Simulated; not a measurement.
Cubic perovskite CsCaF3 was calculated with B3LYP (VWN-RPA form) (plane waves, PAW).

Settings: plane-wave cutoff 460 eV, 6×6×6 k mesh, Fermi–Dirac smearing 0.01 eV, scalar-relativistic PAW data made under PBE.

The direct gap at Γ against volume; x = 100 ln(V/19.213 Å³). One gap is withheld.

```
V (Å³/atom)      x  gap (eV)
-----------  -----  --------
18.252       -5.13         ?
18.836       -1.98     9.397
19.213        0.00     9.274
19.693        2.47     9.124
20.173        4.88     8.980
```

Problem. Fit a straight line to the rows shown, give the volume deformation potential and predict the withheld gap.

Solution. Means of the 4 rows: x̄ = 1.343, ȳ = 9.1938 eV. Σ(x − x̄)(y − ȳ) = -1.6178 and Σ(x − x̄)² = 26.626, so the slope is -0.0608 eV per unit of x, and dE_g/d ln V = -6.1 eV. At x = -5.13: 9.1938 + (-0.0608) × (-5.13 − (1.343)) = 9.587 eV. The run gives 9.598 eV, 0.011 eV above the line, as the curve bends the same way over all rows.

Spin–orbit coupling is not included.

Note: each row is a single point with the cell held cubic, so the structure can be a saddle point above a distorted one.

The program is an electronic-structure code.
